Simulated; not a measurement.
**A series of runs on InN (P6_3mc, 12 atoms in the cell)**

```xyz
12
Lattice="3.5047 0.0000 0.0000 -1.7524 3.0352 0.0000 0.0000 0.0000 17.1975" Properties=species:S:1:pos:R:3 pbc="T T T"
In     0.0000     0.0000     0.0000
In     0.0000     0.0000     8.5988
In     1.7524     1.0117    14.3298
In     0.0000     2.0235     5.7311
In     1.7524     1.0117     2.8634
In     0.0000     2.0235    11.4621
N      0.0000     0.0000    15.0410
N      0.0000     0.0000     6.4422
N      1.7524     1.0117    12.1733
N      0.0000     2.0235     3.5745
N      1.7524     1.0117     0.7137
N      0.0000     2.0235     9.3125
```

Base run A: PBE, PAW files, self-consistent single point.

Its settings: kpoints.mp_grid.grid = 9 9 2; hamiltonian.xc = pbe; hamiltonian.pseudopotentials = {kind: paw} (the program's default PAW files); scf.occupations.method = cold; scf.occupations.width = 0.1 eV.

The starting cell was generated: these elements placed on a structure prototype, without a prior relaxation; it need not be a known phase or ordering of this composition. Its lattice was rescaled by a random factor within 2.5 % of one. In the base run, with a pressure of about 7 GPa the cell is away from its equilibrium volume at this level. The program's pressure includes its estimate of the finite-basis (Pulay) stress. The run gives no clean gap (levels at the Fermi energy touch, overlap or are partly filled at this smearing), which alone does not show that the compound is a metal.

ΔF is the free energy per atom less that of run A. 

Runs:
- B: kpoints.mp_grid.grid: 9 9 2 → 7 7 2; scf.occupations.width: 0.1 eV → 0.03 eV
- C: kpoints.mp_grid.grid: 9 9 2 → 7 7 2
- E: scf.occupations.width: 0.1 eV → 0.03 eV
- G: kpoints.mp_grid.grid: 9 9 2 → 10 10 2; scf.occupations.width: 0.1 eV → 0.03 eV
- H: kpoints.mp_grid.grid: 9 9 2 → 10 10 2
- I: kpoints.mp_grid.grid: 9 9 2 → 10 10 2; scf.occupations.width: 0.1 eV → 0.3 eV; width narrowed by the program to 1.70e-13 eV

```tsv
run	ΔF (meV/atom)	pressure (GPa)	largest force (eV/Å)	TS (meV/atom)	k-points
A	0.00	7.40	0.103	-0.3	24
B	0.35	7.41	0.102	0.0	16
C	0.42	7.41	0.101	-0.3	16
E	-0.13	7.40	0.103	0.0	24
G	-0.20	7.40	0.103	0.0	28
H	-0.07	7.40	0.103	-0.3	28
I	-0.19	7.40	0.103	0.0	28
```

Run H against A: The free energy hardly moves (within 1 meV/atom), the pressure stays at 7.40 GPa and the largest force stays at 0.103 eV/Å.

Run G against A: The free energy hardly moves (within 1 meV/atom), the pressure stays at 7.40 GPa and the largest force stays at 0.103 eV/Å.

Keys are those of the program.
